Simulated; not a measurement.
```yaml
crystal:
  lattice:
    - [3.66429, 0.00000, 0.00000]
    - [-1.83214, 3.17337, 0.00000]
    - [0.00000, 0.00000, 28.70000]
  atoms:
    - { symbol: S, position: [0.66667, 0.33333, 0.31712] }
    - { symbol: Sn, position: [0.00000, 0.00000, 0.36884] }
    - { symbol: S, position: [0.33333, 0.66667, 0.42048] }
    - { symbol: S, position: [0.66667, 0.33333, 0.52340] }
    - { symbol: Ga, position: [0.00000, 0.00000, 0.56007] }
    - { symbol: Ga, position: [0.00000, 0.00000, 0.64551] }
    - { symbol: S, position: [0.66667, 0.33333, 0.68235] }
```

Values marked by level come from PBE+D3(BJ) (plane waves to 420 eV, PAW); PBE+D3(BJ) with spin-orbit coupling (plane waves to 420 eV, PAW); HSE06 (plane waves to 420 eV, PAW). Geometries and values that name no level are of the first. Values not marked SOC have no spin–orbit coupling. Its k-point mesh 9×9×1, Fermi–Dirac width 0.01 eV. HSE06 ran on meshes of its own (9×9×1); its edges and gaps are taken over the mesh and over extra points off it, mostly where PBE has its edges. A dipole correction is on.

Name the layers and their stacking, and give its binding, gap and band alignment.

GaS (1×1) on SnS2 (1×1), started at antiparallel, shifted by (1/3,2/3) (SnS2 octahedral (1T); facing atoms over hollows or bridges; layers strained to one cell).
The step of the vacuum level across the stack (top less bottom) is -0.06 eV. The in-plane strain of GaS against the same sheet relaxed alone is +2.0 %. The interaction energy of the frozen layers comes out as -18.3 meV/Å², the interaction energy without the D3 term at this geometry is +4.4 meV/Å² and the PBE gap over the mesh and listed points off it is 0.91 eV, indirect (lowest direct gap 1.81 eV). The valence and conduction edges under the vacuum level of the lower face is 6.09 and 5.19 eV. The HSE06 gap at the same geometry is 1.65 eV and the PBE+SOC gap at the same geometry comes out as 0.91 eV. The valence and conduction offsets, upper less lower, from the shift of the potential inside the sheets is +0.55 and +1.10 eV and the pair of offsets from the separate layers' vacuum levels is +0.61 and +1.16 eV. The alignment comes out as type II (staggered).
